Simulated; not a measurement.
ZnTe (R3m), the program with r2SCAN with spin-orbit coupling, rigid bands: Condition of this run: uniaxial stress along [111] of 2 GPa (compression positive) (the target of the relaxation). band gap 1.49 eV, N_c = 1.03e18 cm⁻³ and N_v = 5.49e18 cm⁻³ at 300 K, direction-averaged conductivity masses of 0.122 mₑ (electrons) and 0.336 mₑ (holes). Take k_BT = 0.02585 eV.

### Question
Find the intrinsic carrier density and the intrinsic Fermi level.

### Answer
n_i = √(N_c N_v) exp(−E_g/2k_BT) = 2.38e18 × exp(−28.82) = 7.2e5 cm⁻³. The level lies (k_BT/2) ln(N_v/N_c) = 22 meV from mid-gap (positive towards the conduction band). Each 0.1 eV added to the gap lowers n_i by a factor of 6.9.

### Question
What thermal injection velocity √(2k_BT/πm) limits a ballistic channel?

### Answer
1.54e7 cm/s for electrons and 9.28e6 cm/s for holes, a ratio of √(m_h/m_e) = 1.66, for dilute carriers and direction-averaged masses. Under this stress the holes are much lighter along [111] than across it, so their actual velocity depends on the channel's direction.

Rigid, parabolic bands with the computed gap, which r2SCAN puts too low, so that the real n_i is far smaller; masses take one relaxation time for all states.
